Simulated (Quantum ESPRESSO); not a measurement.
# Short convergence ladders for BaAlSiH (P3m1, 4 atoms in the cell)

```
CELL_PARAMETERS angstrom
      4.31256     0.00000     0.00000
     -2.15628     3.73479     0.00000
      0.00000     0.00000     5.23624
ATOMIC_POSITIONS crystal
  Ba 0.00000 0.00000 0.00999
  Al 0.66667 0.33333 0.46525
  Si 0.33333 0.66667 0.54231
  H  0.66667 0.33333 0.13491
```

Base method: PBEsol, PseudoDojo standard norm-conserving (PBESOL) pseudopotentials (plane waves; Quantum ESPRESSO).

Base settings: ecutwfc = 75 Ry; occupations = smearing; smearing = fermi-dirac; degauss = 0.00147 Ry; potentials = {Ba: Ba.upf, Al: Al.upf, Si: Si.upf, H: H.upf}; K_POINTS = automatic 3 3 2 0 0 0; conv_thr = 1e-11 Ry; mixing_beta = 0.7.

The count of work is k-points × plane waves × bands × iterations; it is no time. Core times come from one kind of shared machine, to one figure; runs under 30 s give none.

**The cutoff for other potential files**

Level: DFT, PBEsol, plane waves, GBRV 1.5 ultrasoft (PBESOL) pseudopotentials.

In this ladder: pseudopotentials = {Ba: ba_pbesol_v1.uspp.F.UPF, Al: al_pbesol_v1.uspp.F.UPF, Si: si_pbesol_v1.uspp.F.UPF, H: h_pbesol_v1.4.uspp.F.UPF}. Moved along: ecutrho.

The second cell is the first with its lattice scaled by 0.98.

The mesh stays at the base's, so the ladder's end is converged at best in this setting alone.

Only quantities that move along the ladder and can be compared are tabulated; the gap is left out on so coarse a mesh.

| ecutwfc | free energy less the last step's (meV/atom) | energy of the compressed cell less the first (meV/atom) | pressure (GPa) | largest difference of a force vector from the last step's (eV/Å) | count of work / last |
|---|---|---|---|---|---|
| 18 Ry | 43.01 | 4.10 | -2.61 | 0.016 | 0.11 |
| 22 Ry | 13.12 | 2.99 | -1.72 | 0.001 | 0.15 |
| 28 Ry | 6.28 | 2.68 | -1.45 | 0.002 | 0.21 |
| 34 Ry | 3.41 | 2.66 | -1.46 | 0.000 | 0.28 |
| 40 Ry | 1.48 | 2.68 | -1.42 | 0.000 | 0.36 |
| 48 Ry | 0.76 | 2.66 | -1.39 | 0.000 | 0.47 |
| 60 Ry | 0.26 | 2.66 | -1.39 | 0.000 | 0.65 |
| 80 Ry | 0.00 | 2.66 | -1.38 | 0.000 | 1.0 |

Coarsest ecutwfc that holds the energy of the compressed cell less the first within 0.2 meV/atom of the last step, with all finer ones: 28 Ry, at 0.21 of the last step's count of work; the step before is off by 0.34 meV/atom.

Coarsest ecutwfc that holds the free energy within 2 meV/atom of the last step, with all finer ones: 40 Ry, at 0.36 of the last step's count of work; the step before is off by 3.4 meV/atom.

Coarsest ecutwfc that holds the forces within 0.005 eV/Å of the last step, with all finer ones: 22 Ry, at 0.15 of the last step's count of work; the step before is off by 0.016 eV/Å.

The energy difference between the two cells stays within 1 meV/atom of the last step's from 22 Ry on, the total only from 48 Ry on: much of the error is common to both cells and cancels.

At the lowest cutoff the pressure lies 1.2 GPa under the last step's, the usual sign of Pulay stress in an incomplete plane-wave basis.

**The relaxed cell against the cutoff**

On BaAlSiH (P3m1, 4 atoms in the cell): atoms on their sites.

In this ladder: calculation = vc-relax; tprnfor = default; tstress = default.

The mesh stays at the base's, so the ladder's end is converged at best in this setting alone.

Only quantities that move along the ladder and can be compared are tabulated; the gap is left out on so coarse a mesh.

| ecutwfc | relaxed volume (Å³/atom) | relaxation steps | core time / last (rough) |
|---|---|---|---|
| 38 Ry | 20.038 | 13 | 0.06 |
| 45 Ry | 20.094 | 13 | 0.07 |
| 52 Ry | 20.114 | 13 | 0.09 |
| 64 Ry | 20.129 | 13 | 0.2 |
| 75 Ry | 20.132 | 13 | 0.2 |
| 90 Ry | 20.133 | 13 | 0.2 |
| 112 Ry | 20.132 | 13 | 0.3 |
| 150 Ry | 20.131 | 13 | 1 |

Coarsest ecutwfc that holds the relaxed volume within 0.04 Å³/atom of the last step, with all finer ones: 45 Ry, at about 0.07 of the last step's time; the step before is off by 0.093 Å³/atom.

At the lowest cutoff the cell relaxes to a volume 0.5 % smaller than at the highest.

On the base run: the starting cell comes from a database of computed structures (which also holds hypothetical and non-ambient phases and stackings), without a prior relaxation at this level. Its lattice was rescaled by up to half a per cent. One atom was moved a little off its site on purpose.
